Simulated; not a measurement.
## Input and output of a self-consistent single point for CsGeBr3 (P1, 5 atoms in the cell) (unnamed code)

Computed with PBEsol, PAW files made with PBE (plane waves; the unnamed code).

This input was run:

Unnamed-code input:
```yaml
crystal:
  lattice:
    - [5.533330, 0.000000, 0.000000]
    - [0.000000, 5.533330, 0.000000]
    - [0.000000, 0.000000, 5.533330]
  atoms:
    - { symbol: Cs, position: [0.001770, 0.003347, -0.001134] }
    - { symbol: Ge, position: [0.503757, 0.480096, 0.510866] }
    - { symbol: Br, position: [0.513059, 0.521485, -0.002052] }
    - { symbol: Br, position: [0.004502, 0.510311, 0.491965] }
    - { symbol: Br, position: [0.476913, -0.015238, 0.500355] }
basis:
  ecutwfc: 420.0
kpoints:
  mp_grid: { grid: [3, 3, 3] }
hamiltonian:
  xc: pbesol
  pseudopotentials: { paw: { folder: ./paw }, kind: paw }
scf:
  occupations: { method: fermi_dirac, width: 0.01 }
output:
  forces: true
  eigenvalues: true
  stress: true
```

Output (repeated stretches shortened):

```
WARN dft: RAYON_NUM_THREADS=1 ignored (pool sized by the plan → 1); use --threads N
Pseudopotentials: kind: paw
Pseudopotential: Cs, paw, valence charge 9
Pseudopotential: Ge, paw, valence charge 14
Pseudopotential: Br, paw, valence charge 7
Crystal: 5 atoms, lattice volume = 169.418 Å³
Basis set: ecut = 420 eV, 3287 PW (Γ), exchange–correlation on 80×80×80 points (8 copies of the dense FFT grid, shifted against one another)
Bands: 27, of which v1, the nominal top of the filled ones, is band 22 counted from 1 (21 counted from 0)
Symmetry: 1 space group operations
Space group: P1 (ITA 1), of the structure as read, at distance tolerance 5.5e-5 Å
k-points: 14 of 27 (time reversal used)
PAW frozen core: Cs, regenerated for the run's functional, and the local potential with it
PAW frozen core: Ge, regenerated for the run's functional, and the local potential with it
PAW frozen core: Br, regenerated for the run's functional, and the local potential with it
Initial density: superposition of atomic densities (chi_scale 0.1, normalization cell, long waves kept (reshape's long-wave potential 0.00 eV rms))
Initial wavefunctions: pseudopotential atomic-orbital guess
Eigensolver: davidson
Functional: x = pbesol(κ = 0.804, μ = 0.12345679012345678), c = pbesol(β = 0.046)
SCF iter   1: F=—  HF=-18055.752632 eV  |F-HF|=—  |Δ(HF+E_count)|=         —  Δρ=2.66e-2  dr2=2.37e0  ethr=3.10e-3  ⟨swp⟩=6.9  Hψ=1800  notcnv=0
all-band conjugate gradients solve this SCF's bands
preconditioner: auto → Resta (q_TF=auto, 2.179 Å⁻¹)
SCF iter   2: F=—  HF=-18054.955050 eV  |F-HF|=—  |Δ(HF+E_count)|=   7.98e-1  Δρ=1.15e-2  dr2=6.36e-1  ethr=3.10e-3  ⟨swp⟩=4.0  Hψ=883  notcnv=0  defer=14
SCF iter   3: F=—  HF=-18054.649848 eV  |F-HF|=—  |Δ(HF+E_count)|=   3.05e-1  Δρ=3.29e-3  dr2=5.72e-2  ethr=1.45e-3  ⟨swp⟩=4.1  Hψ=937  notcnv=0  defer=14
SCF iter   4: F=—  HF=-18054.624614 eV  |F-HF|=—  |Δ(HF+E_count)|=   2.52e-2  Δρ=1.89e-3  dr2=6.94e-3  ethr=1.30e-4  ⟨swp⟩=3.6  Hψ=872  notcnv=0  defer=14
SCF iter   5: F=—  HF=-18054.621737 eV  |F-HF|=—  |Δ(HF+E_count)|=   2.88e-3  Δρ=6.24e-4  dr2=7.42e-4  ethr=1.58e-5  ⟨swp⟩=3.5  Hψ=846  notcnv=0  defer=14
SCF iter   6: F=—  HF=-18054.622122 eV  |F-HF|=—  |Δ(HF+E_count)|=   3.85e-4  Δρ=1.13e-4  dr2=2.05e-5  ethr=1.69e-6  ⟨swp⟩=2.0  Hψ=737  notcnv=0  defer=14
SCF iter   7: F=—  HF=-18054.622159 eV  |F-HF|=—  |Δ(HF+E_count)|=   3.67e-5  Δρ=1.38e-5  dr2=3.11e-7  ethr=4.65e-8  ⟨swp⟩=2.0  Hψ=675  notcnv=0  defer=14
SCF iter   8: F=-18054.622160 eV  HF=-18054.622160 eV  |F-HF|=2.00e-8  |Δ(HF+E_count)|=   7.85e-7  Δρ=3.10e-6  dr2=2.06e-8  ethr=2.27e-10  ⟨swp⟩=13.1  Hψ=2063  notcnv=0
SCF 1 converged in 8 iterations: F = -18054.622160 eV  dr2 = 2.06e-8
SCF converged after 8 iterations
Free energy (F): -18054.622160 eV
Harris-Foulkes:  -18054.622160 eV  (|F-HF|=2.00e-8)
Internal energy: -18054.622160 eV  (E = F + TS)
E sigma→0 (E₀):  -18054.622160 eV
Fermi energy:    4.710108 eV
--- Per-component energies (eV) ---
  E_band       = -301.357644
  E_kinetic    = 627.766617
  E_local      = -3670.758226  (includes V_loc(G=0)·N_el)
  E_nonlocal   = 392.627686
  E_hartree    = 1589.923024
  E_xc         = -833.619697
  E_vxc        = -529.087488  (∫ρ·V_xc dr)
  E_paw        = -13748.613123  (= ΣΔE_a)
  E_vpaw       = -301.751603  (= ΣTr[D̂ρ^β])
  E_aug_tail   = 0.000009  (compensation charges beyond the density's cutoff)
  E_ewald      = -2413.287365
  E_core_change = 1.338914  (= ΣΔE_core)
  E_smearing   = -0.000000  (= −TS)
  E_closure    = -0.000000  (closes the sum)
  Σ components = -18054.622160   (vs F -18054.622160, Δ=0.00e0)
--- Forces (eV/Å), atoms counted from 1 ---
  atom   1  Cs    -0.00892563     0.00448977     0.00193747
  atom   2  Ge    -0.03903931     0.14541661    -0.01799217
  atom   3  Br    -0.04412872    -0.22633907    -0.06221688
  atom   4  Br    -0.07120734    -0.16915443     0.06389852
  atom   5  Br     0.16329373     0.24560523     0.01436620
  max |Σ_I F_I| component: 1.81e-5 eV/Å
--- Stress (GPa, compression-positive) ---
       -1.231594       0.017069      -0.006918
        0.017069      -1.278626      -0.079695
       -0.006918      -0.079695      -1.171991
  P = ⅓ Tr σ = -1.2274 GPa (-12.274 kbar)
  The stress holds the Pulay correction. Without it, at fixed plane waves, as pw.x and ABINIT print it: P = -1.2355 GPa
--- Band table (eV; the first three rows and the last of 14) ---
  k-point 0: bands = ["-20.5880", "-20.5877", "-20.5777", "-20.5773", "-20.5765", "-16.7242", "-10.8592", "-10.0954", "-10.0831", "-3.5681", "-3.5634", "-3.5617", "-2.3775", "-0.5250", "-0.4962", "-0.4629", "2.0783", "2.1072", "2.1197", "2.3551", [...]
  k-point 1: bands = ["-20.5877", "-20.5872", "-20.5778", "-20.5773", "-20.5765", "-16.7215", "-10.7248", "-10.2497", "-10.0803", "-3.5379", "-3.5351", "-3.5217", "-3.1631", "-0.4862", "-0.4379", "1.0017", "1.7947", "1.9208", "2.0511", "2.1817", [...]
  k-point 2: bands = ["-20.5879", "-20.5869", "-20.5778", "-20.5773", "-20.5765", "-16.7215", "-10.7241", "-10.2454", "-10.0854", "-3.5364", "-3.5353", "-3.5223", "-3.1823", "-0.4540", "-0.4299", "0.9965", "1.8015", "1.9284", "2.0418", "2.1959", [...]
  k-point 13: bands = ["-20.5867", "-20.5864", "-20.5778", "-20.5774", "-20.5766", "-16.7173", "-10.4839", "-10.2794", "-10.2452", "-4.4057", "-3.6067", "-3.5978", "-3.5475", "0.8681", "0.9986", "1.0556", "1.3281", "1.4108", "2.5026", "2.5270", [...]
```

The run converged in 8 iterations.

The starting cell comes from a database of computed structures (which also holds hypothetical and non-ambient phases and stackings), without a prior relaxation at this level. Its atoms were displaced at random from the sites of space group no. 221. The unnamed code's pressure includes its estimate of the finite-basis (Pulay) stress. The 3×3×3 mesh misses the zone corner R, where cubic halide perovskites like this one have their smallest gap, so a gap read from the levels on this mesh is too large.
